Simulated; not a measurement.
Defect migration in corundum: interstitial Cu, charge state +1. The step: several atoms move together, Cu the farthest; the atom moves 2.57 Å along (0.32, 0.61, -0.01) of the unit cell; at the end the Cu atom holds a host Al site and a host atom stands off its site; the moving atom starts with neighbours 2 Al at 2.21; 6 O at 2.09 Å and ends with Al at 2.21, Al at 2.35; O at 1.94, O at 1.97, O at 2.06, O at 2.09, O at 2.27, O at 2.34 Å. DFT values are from the program (plane-wave PAW, 420 eV unless said) in a cell of 120 host sites, spin-restricted, static, with no finite-size correction. The charge state is imposed; whether it is stable for some Fermi level was not computed. Sites that were not tried may lie lower. For the PBE band: the saddle point's order was not checked.

| Level | Forward barrier (eV) | Cost of the band or of the saddle's single point |
|---|---|---|
| PBE, the Γ point alone, band relaxed | 1.66 | very roughly 30 core-minutes |
| PBE, a 2×2×2 k-point mesh shifted by half a step along c, same geometries | 1.67 | roughly 5 core-minutes |
| r2SCAN at 500 eV, the Γ point alone, same geometries | [?] | very roughly 110 core-seconds |

Task: Some entries are withheld; supply them.

Result: 
- r2SCAN at 500 eV, the Γ point alone, same geometries, Forward barrier (eV): 1.70

The program is a code for electronic structure.
